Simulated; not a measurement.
A structure of TiSe2 on WTe2 (WTe2 trigonal-prismatic (1H), a metastable form; TiSe2 octahedral (1T); layers strained to one cell) off equilibrium:

```yaml
crystal:
  lattice:
    - [3.51016, 0.00000, 0.00000]
    - [-1.75508, 3.03989, 0.00000]
    - [0.00000, 0.00000, 27.82000]
  atoms:
    - { symbol: Te, position: [0.66667, 0.33333, 0.32351] }
    - { symbol: W, position: [0.33333, 0.66667, 0.38857] }
    - { symbol: Te, position: [0.66667, 0.33333, 0.45363] }
    - { symbol: Se, position: [0.00000, 0.00000, 0.56506] }
    - { symbol: Ti, position: [0.33333, 0.66667, 0.62078] }
    - { symbol: Se, position: [0.66667, 0.33333, 0.67649] }
```

All values below come from PBE (plane waves to 420 eV, PAW). Scalar-relativistic, without spin–orbit coupling; the runs are not spin-polarised. Its k-point mesh 15×15×1, Fermi–Dirac width 0.05 eV. A dipole correction is on.

Problem. What forces act on the atoms (eV/Å, in the order given)?

Solution. 
```csv
atom,Fx,Fy,Fz
Te1,0.000,0.000,-0.366
W2,0.000,0.000,0.007
Te3,0.000,0.000,0.187
Se4,0.000,0.000,0.047
Ti5,0.000,0.000,-0.049
Se6,0.000,0.000,0.174
```
